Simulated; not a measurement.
```xyz
4
Lattice="4.6905 0.0000 0.0000 -2.3453 4.0621 0.0000 0.0000 0.0000 7.7169" Properties=species:S:1:pos:R:3 pbc="T T T"
Sn     0.0000     0.0000     0.0020
Sn     0.0000     0.0000     2.8918
Sn     0.0000     5.4161     3.8605
Sn     0.0000     5.4161     6.7503
```

Values marked by level come from PBE (plane waves to 420 eV, PAW); HSE06 (plane waves to 420 eV, PAW). Geometries and values that name no level are of the first. No spin–orbit coupling. Its k-point mesh 12×12×6, Fermi–Dirac width 0.01 eV. HSE06 ran on meshes of its own (6×6×3); its edges and gaps are taken over the mesh and over extra points off it, mostly where PBE has its edges.

Which polytype is this, and how does it compare with the cubic form?

Sn 2H (hh), stacking AC, hexagonality 100 %, space group P6_3/mmc (in a form that need not be the stable one); +16.3 meV/atom against 3C, layer spacing over a = 0.8226 (ideal 0.8165), PBE gap 0.00 eV, HSE06 gap 0.00 eV.
